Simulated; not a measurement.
Response to strain in ZnSnAs2

The parent structure is ZnSnAs2 in the chalcopyrite structure (space group I-42d, No. 122; a = 5.839 Å, c = 11.737 Å). Axes: x, y, z lie along a, b, c of the conventional cell.

Strains are applied to the cell and any free atomic positions relax; under biaxial strain the out-of-plane vector relaxes too.

All numbers come from Kohn–Sham DFT with the PBEsol functional, run with PAW and 420 eV plane waves, no spin-orbit coupling.

Notes on the quantities. pressure: mean of the normal stresses, compression positive; energy relative to the base: free energy F.

```tsv
case	pressure	energy relative to the base	shortest interatomic distance
base	0.0 GPa	0 meV/atom	244.9 pm
biaxial strain −3.00 %, plane normal [001], relaxed out of plane	2.0 GPa	+13 meV/atom	242.1 pm
biaxial strain −2.25 %, plane normal [001], relaxed out of plane	1.4 GPa	+7.4 meV/atom	242.8 pm
biaxial strain −1.50 %, plane normal [001], relaxed out of plane	0.9 GPa	+3.2 meV/atom	243.5 pm
biaxial strain −0.75 %, plane normal [001], relaxed out of plane	0.5 GPa	+0.8 meV/atom	244.2 pm
```

A case with no gap was solved on a k-mesh chosen for an insulator, which is coarse for it. No phonon test of stability was made. The final runs are not spin-polarised.
